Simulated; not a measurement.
Start from WSe₂ in the 2H-MoS2 type structure (space group P6_3/mmc, No. 194; a = 3.2305 Å, c = 12.4113 Å; layered, stacked along the Cartesian z axis).

The change: a hydrostatic pressure of 15 GPa.

Levels (PAW): PBEsol-D3(BJ) (420 eV, no SOC); r2SCAN (500 eV, scalar-relativistic without spin-orbit coupling).

The geometry is relaxed with PBEsol-D3(BJ).

| Property | Result |
|---|---|
| PBEsol-D3(BJ) width of the top valence band | 1.82 eV |
| PBEsol-D3(BJ) lowest conduction level above the VBM at special points | K 0.51 eV; H 1.66 eV; M 1.90 eV; Γ 2.47 eV |
| PBEsol-D3(BJ) gap character | indirect, Γ → K–Γ (44 % along) |

Q: How does going to r2SCAN change the width of the top valence band, lowest conduction level above the VBM at special points and gap character?

A: The width of the top valence band rises by 0.155 eV to 1.98 eV; the lowest conduction level above the VBM at special points changes from K 0.51 eV; H 1.66 eV; M 1.90 eV; Γ 2.47 eV to K 0.70 eV; H 1.75 eV; M 2.13 eV; Γ 2.53 eV; the gap character is still indirect, Γ → K–Γ (44 % along).

Single points use the geometry relaxed with PBEsol-D3(BJ). Their cutoffs differ, which shifts pressures a little. Spin-orbit coupling, missing from the scalar runs, can matter with W. Load acts through the strain it causes; cell and atoms are relaxed under it. Whether these cells are dynamically stable was not tested. Competing high-pressure phases were not computed.
